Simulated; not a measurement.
A run: SnSe2 with a change (tensor shear ε_xz = +0.57 %); DFT with PBE-D3(BJ), PAW potentials and a 420 eV plane-wave cutoff, spin-orbit coupling left out.

Input:

Input:
```yaml
crystal:
  lattice:
    - [3.8401771751, 0, 0.0218890099]
    - [-1.9200885875, 3.3256909886, -0.0109445049]
    - [0.0342373651, 0, 6.0065552748]
  atoms:
    - { symbol: Sn, position: [0, 0, 0] }
    - { symbol: Se, position: [0.3333333333, 0.6666666667, 0.2652983617] }
    - { symbol: Se, position: [0.6666666667, 0.3333333333, 0.7347016383] }
basis: { ecutwfc: 420, ecutrho_ratio: 4, xc_grid: 2, fft_grid_basis: typed }
kpoints: { mp_grid: { grid: [10, 10, 6] } }
hamiltonian:
  xc: pbe
  dispersion: d3bj
  pseudopotentials: { kind: paw }
scf: { occupations: { method: fermi_dirac, width: 0.05 }, convergence: { dr2_threshold: 0.0000000003 } }
relax: { f_tol: 0.005, max_steps: 50 }
output: { forces: true, stress: true }
checkpoint: { write: state.ck, write_every: 1000 }
```

Output (explanatory and most iteration lines left out):

```
Relaxation: its limit of steps is 50 (relax.max_steps)
Pseudopotential: Sn, paw, valence charge 14
Pseudopotential: Se, paw, valence charge 16
Crystal: 3 atoms, lattice volume = 76.709 Å³
Basis set: ecut = 420 eV, 1481 PW (Γ), exchange–correlation on 54×54×90 points (8 copies of the dense FFT grid, shifted against one another)
Bands: 28, of which v1, the nominal top of the filled ones, is band 23 counted from 1 (22 counted from 0)
Symmetry: 2 space group operations
Space group: P-1 (ITA 2), of the structure as read, at distance tolerance 4.2e-5 Å
k-points: 304 of 600
Functional: x = pbe(κ = 0.804, μ = 0.2195149727645171), c = pbe(β = 0.06672455060314922)
SCF iter   1: F=—  HF=-16964.422467 eV  |F-HF|=—  |Δ(HF+E_count)|=         —  Δρ=1.70e-3  dr2=2.86e-3  ethr=1.77e-3  ⟨swp⟩=6.5  Hψ=37809  notcnv=0
SCF iter   2: F=—  HF=-16964.421300 eV  |F-HF|=—  |Δ(HF+E_count)|=   1.17e-3  Δρ=7.51e-4  dr2=3.21e-4  ethr=6.22e-6  ⟨swp⟩=2.2  Hψ=17431  notcnv=0  defer=11
SCF 1 converged in 8 iterations: F = -16964.421433 eV  dr2 = 2.52e-10
relax step   1: F+E_penalty+E_count = -16964.42143293 eV  Δ(F+E_penalty+E_count) = +0.000e0 eV  max|allowed force component| = 5.751e-2 eV/Å  Δτ_max = 0.0000 Å  (8 SCF iters, accepted)
Crystal: 3 atoms, lattice volume = 76.709 Å³
SCF iter   1: F=—  HF=-16964.422175 eV  |F-HF|=—  |Δ(HF+E_count)|=         —  Δρ=1.21e-3  dr2=7.19e-4  ethr=1.56e-6  ⟨swp⟩=2.0  Hψ=27773  notcnv=0  defer=106
SCF iter   2: F=—  HF=-16964.422036 eV  |F-HF|=—  |Δ(HF+E_count)|=   1.40e-4  Δρ=6.21e-4  dr2=2.03e-4  ethr=1.56e-6  ⟨swp⟩=1.0  Hψ=8405  notcnv=0  defer=106
SCF 2 converged in 7 iterations: F = -16964.422006 eV  dr2 = 3.18e-11
relax step   2: F+E_penalty+E_count = -16964.42200621 eV  Δ(F+E_penalty+E_count) = -5.733e-4 eV  max|allowed force component| = 2.786e-2 eV/Å  Δτ_max = 0.0194 Å  (7 SCF iters, accepted)
Crystal: 3 atoms, lattice volume = 76.709 Å³
SCF iter   1: F=—  HF=-16964.422195 eV  |F-HF|=—  |Δ(HF+E_count)|=         —  Δρ=3.88e-4  dr2=7.36e-5  ethr=1.59e-6  ⟨swp⟩=2.9  Hψ=17523  notcnv=0  defer=107
SCF iter   2: F=—  HF=-16964.422186 eV  |F-HF|=—  |Δ(HF+E_count)|=   8.55e-6  Δρ=1.98e-4  dr2=2.07e-5  ethr=1.60e-7  ⟨swp⟩=1.0  Hψ=10944  notcnv=0  defer=107
SCF 3 converged in 6 iterations: F = -16964.422183 eV  dr2 = 2.41e-10
relax step   3: F+E_penalty+E_count = -16964.42218251 eV  Δ(F+E_penalty+E_count) = -1.763e-4 eV  max|allowed force component| = 8.308e-4 eV/Å  Δτ_max = 0.0062 Å  (6 SCF iters, accepted)
SCF converged after 6 iterations
Free energy (F): -16964.422183 eV
Internal energy: -16964.421821 eV  (E = F + TS)
E sigma→0 (E₀):  -16964.422002 eV
Entropy (-TS):   -0.000361 eV (-0.120 meV/atom)
Fermi energy:    8.601809 eV
  E_disp       = -1.092391  (pairwise vdW)
--- Forces (eV/Å), atoms counted from 1 ---
  atom   1  Sn     0.00000000     0.00000000     0.00000000
  atom   2  Se     0.00062444    -0.00006889     0.00083078
  atom   3  Se    -0.00062444     0.00006889    -0.00083078
--- Stress (GPa, compression-positive) ---
        0.000740       0.022463      -0.119068
        0.022463       0.002946      -0.005049
       -0.119068      -0.005049       0.013119
  P = ⅓ Tr σ = 0.0056 GPa (0.056 kbar)
--- Relaxed structure (3 steps of the walk, 3 accepted, 0 SCFs on fresh bases) ---
  atoms:
    - { symbol: Sn, position: [0.0, 0.0, 0.0] }
    - { symbol: Se, position: [0.3299243831179467, 0.6667147230007496, 0.26528464361380577] }
    - { symbol: Se, position: [0.6700756168820533, 0.3332852769992505, 0.7347153563861942] }
```

The cells carry an imposed strain or load. Whether these cells are dynamically stable was not tested. The cell was made from SnSe₂ in the CdI2 type structure (space group P-3m1, No. 164; layered, stacked along the Cartesian z axis) by this change: tensor shear ε_xz = +0.57 %.
